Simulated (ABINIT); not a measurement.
Short convergence ladders for Zn (P-3m1, 2 atoms in the cell)

```
Zn
1.0
    1.33665    -2.31515     0.00000
    1.33665     2.31515     0.00000
    0.00000     0.00000     4.97475
Zn
2
Direct
  0.33333   0.66667   0.26005
  0.66667   0.33333   0.75000
```

Base method: PBE, PAW (JTH v2.0 PBE PAW) (plane waves; ABINIT 10.0.3).

Base settings: pseudos = [Zn.GGA_PBE-JTH.xml]; ecut = 30 Ha; pawecutdg = 60 Ha; occopt = 7; tsmear = 0.1 eV; ngkpt = 5 5 3; nshiftk = 1; shiftk = 0 0 0; potentials = JTH v2.0 PBE PAW; nband = 17.

The count of work is k-points × plane waves × bands × iterations; it is no time. Core times come from one kind of shared machine, to one figure; runs under 30 s give none.

**The plane-wave cutoff**

Moved along: pawecutdg.

The second cell is the first with its lattice scaled by 0.98.

The mesh stays at the base's, so the ladder's end is converged at best in this setting alone.

Only quantities that move along the ladder and can be compared are tabulated.

These are the values that this program gave, and no reference: the one-centre exchange-correlation terms come from a truncated expansion.

```tsv
ecut	free energy less the last step's (meV/atom)	energy of the compressed cell less the first (meV/atom)	pressure (GPa)	largest difference of a force vector from the last step's (eV/Å)	count of work / last	core time / last (rough)
10 Ha	2039.51	-101.49	-156.82	0.134	0.046	–
14 Ha	56.11	12.06	-0.93	0.001	0.30	0.2
16 Ha	49.85	11.42	-1.08	0.001	0.30	–
21 Ha	8.21	11.47	-0.97	0.003	0.52	0.5
27 Ha	2.95	11.38	-0.38	0.005	0.54	0.4
30 Ha	1.64	11.37	-0.44	0.002	1.6	1
36 Ha	0.00	11.36	-0.36	0.000	1.0	1
```

Coarsest ecut that holds the pressure within 0.5 GPa of the last step, with all finer ones: 27 Ha, at about 0.4 of the last step's time; the step before is off by 0.61 GPa.

Coarsest ecut that holds the forces within 0.02 eV/Å of the last step, with all finer ones: 14 Ha, at 0.30 of the last step's count of work and about 0.2 of the last step's time; the step before is off by 0.13 eV/Å.

State of the free energy at the end of the ladder: still drifting one way, by 2.9 meV/atom over the last two steps, so the last step is no safe reference.

At the lowest cutoff the pressure lies 156 GPa under the last step's, the usual sign of Pulay stress in an incomplete plane-wave basis.

**The cutoff for other potential files**

Level: DFT, PBE, plane waves, norm-conserving pseudopotentials (PseudoDojo nc-sr-05 PBE standard).

In this ladder: pseudos = [Zn.upf]; pawecutdg = default; nband = 27; potentials = PseudoDojo nc-sr-05 PBE standard.

The second cell is the first with its lattice scaled by 0.98.

The mesh stays at the base's, so the ladder's end is converged at best in this setting alone.

Only quantities that move along the ladder and can be compared are tabulated.

| ecut | free energy less the last step's (meV/atom) | energy of the compressed cell less the first (meV/atom) | pressure (GPa) | largest difference of a force vector from the last step's (eV/Å) | count of work / last | core time / last (rough) |
|---|---|---|---|---|---|---|
| 19 Ha | 58970.39 | -416.39 | -2205.89 | 0.491 | 0.099 | – |
| 29 Ha | 1503.28 | 24.72 | -143.06 | 0.012 | 0.19 | 0.2 |
| 42 Ha | 0.43 | 11.08 | -0.42 | 0.000 | 0.33 | 0.4 |
| 50 Ha | 0.25 | 11.07 | -0.42 | 0.000 | 0.42 | 0.4 |
| 84 Ha | 0.00 | 11.07 | -0.42 | 0.000 | 1.0 | 1 |

Coarsest ecut that holds the pressure within 0.05 GPa of the last step, with all finer ones: 42 Ha, at 0.33 of the last step's count of work and about 0.4 of the last step's time; the step before is off by 140 GPa.

Coarsest ecut that holds the forces within 0.005 eV/Å of the last step, with all finer ones: 42 Ha, at 0.33 of the last step's count of work and about 0.4 of the last step's time; the step before is off by 0.012 eV/Å.

Coarsest ecut that holds the free energy within 2 meV/atom of the last step, with all finer ones: 42 Ha, at 0.33 of the last step's count of work and about 0.4 of the last step's time; the step before is off by 1500 meV/atom.

At the lowest cutoff the pressure lies 2210 GPa under the last step's, the usual sign of Pulay stress in an incomplete plane-wave basis.

**The density cutoff**

The second cell is the first with its lattice scaled by 0.98.

The mesh stays at the base's, so the ladder's end is converged at best in this setting alone.

Only quantities that move along the ladder and can be compared are tabulated.

These are the values that this program gave, and no reference: the one-centre exchange-correlation terms come from a truncated expansion.

```csv
pawecutdg,energy of the compressed cell less the first (meV/atom),pressure (GPa),core time / last (rough)
30 Ha,11.20,-0.55,0.9
37.5 Ha,11.52,-0.49,0.9
45 Ha,11.35,-0.43,0.8
60 Ha,11.37,-0.44,2
75 Ha,11.36,-0.46,1
120 Ha,11.45,-0.47,1
```

State of the pressure at the end of the ladder: still drifting one way, by 0.03 GPa over the last two steps, so the last step is no safe reference.

Coarsest pawecutdg that holds the energy of the compressed cell less the first within 0.2 meV/atom of the last step, with all finer ones: 37.5 Ha; the step before is off by 0.25 meV/atom.

On the base run: the starting cell has typed, rounded lattice constants, without a prior relaxation at this level. Its lattice was rescaled by up to half a per cent. One atom was moved a little off its site on purpose. Without a gap this mesh is coarse (it stands for a supercell whose shortest vector is 13 Å).
